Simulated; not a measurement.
BaTiO3: response to strain

Start from BaTiO3 in the cubic perovskite structure (space group Pm-3m, No. 221; a = 3.935 Å). Axes: x, y, z lie along the cube axes.

Strains are applied to the cell and any free atomic positions relax; under biaxial strain the out-of-plane vector relaxes too.

Calculations: DFT with LDA, PAW potentials and a 420 eV plane-wave cutoff, no SOC.

Candidates:
(a) biaxial strain −1.20 %, plane normal [001], relaxed out of plane
(b) biaxial strain −1.80 %, plane normal [001], relaxed out of plane
(c) biaxial strain −3.00 %, plane normal [001], relaxed out of plane

Notes on the quantities. energy relative to the base: free energy F.

**Question.** Order them by energy relative to the base, lowest first.

**Answer.** (a) biaxial strain −1.20 %, plane normal [001], relaxed out of plane (+4.4 meV/atom), (b) biaxial strain −1.80 %, plane normal [001], relaxed out of plane (+10 meV/atom), (c) biaxial strain −3.00 %, plane normal [001], relaxed out of plane (+29 meV/atom)

Stability against distortions was not tested. All final runs are without spin polarisation. Many cubic perovskites are stable only at high temperature; tilts and polar distortions were not tested. This is not the structure that BaTiO3 has at room temperature and ambient pressure.
